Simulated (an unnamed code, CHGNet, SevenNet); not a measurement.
**How the lattice parameter a of cubic perovskite RbCaF3 (cubic form, which distorts at low temperature) moves with the method**

No measured value is used here.

```tsv
level (code)	value (Å)
CHGNet 0.3.0 (CHGNet)	4.518
CHGNet-r²SCAN (CHGNet)	4.450
SevenNet-0 (SevenNet)	4.520
LDA (unnamed code)	[?]
PBE (unnamed code)	[?]
PBEsol (unnamed code)	[?]
r²SCAN (unnamed code)	4.449
HSE06 (unnamed code)	4.479
PBE0 (unnamed code)	4.477
```

Question: Some entries are withheld; supply them.

Answer: 
- LDA (unnamed code), value (Å): 4.349
- PBE (unnamed code), value (Å): 4.514
- PBEsol (unnamed code), value (Å): 4.436

CHGNet 0.3.0, CHGNet-r²SCAN, SevenNet-0, LDA, PBE, PBEsol, r²SCAN, HSE06, PBE0: the relaxation could not lower the start's symmetry, so the cell can be a saddle point above a distorted one. Cutoffs and k meshes differ between the levels. The unnamed code's density-functional and Hartree–Fock values are scalar-relativistic unless marked +SOC, with PAW data made under PBE.

Machine-learned potentials (CHGNet 0.3.0, CHGNet-r²SCAN, SevenNet-0) are trained on DFT data, which may include these solids.
